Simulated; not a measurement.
Defect migration in silicon: interstitial Na, charge state +1. The step: a direct jump of one Na atom; the atom moves 2.37 Å along (-0.25, 0.25, -0.25) of the unit cell; the moving atom starts with neighbours 4 Si at 2.52, 6 Si at 2.79 Å and ends with 4 Si at 2.52, 6 Si at 2.79 Å. DFT values are from the program (plane-wave PAW, 420 eV unless said) in a cell of 216 host sites, spin-restricted, static, with no finite-size correction. The charge state is imposed; whether it is stable for some Fermi level was not computed. Sites that were not tried may lie lower. For the PBE band: the program found a first-order saddle point.

```csv
Level,Forward barrier (eV),Cost of the band or of the saddle's single point
"CHGNet universal potential (has no charge state), its own band",0.56,-
"PBE, one k-point at (0.250, 0.250, 0.250), band relaxed",1.08,roughly 2.7 core-hours
"PBE, a 2×2×2 k-point mesh shifted by half a step, same geometries",1.09,about 20 core-minutes (a rough figure)
"r2SCAN at 500 eV, one k-point at (0.250, 0.250, 0.250), same geometries",1.17,around 8 core-minutes (rough)
"PBE, Γ point alone, same geometries",1.09,around 2.4 core-minutes (rough)
"HSE06, Γ point alone, same geometries",1.16,around 40 core-minutes (rough)
```

The program is a quantum-chemistry and plane-wave code.
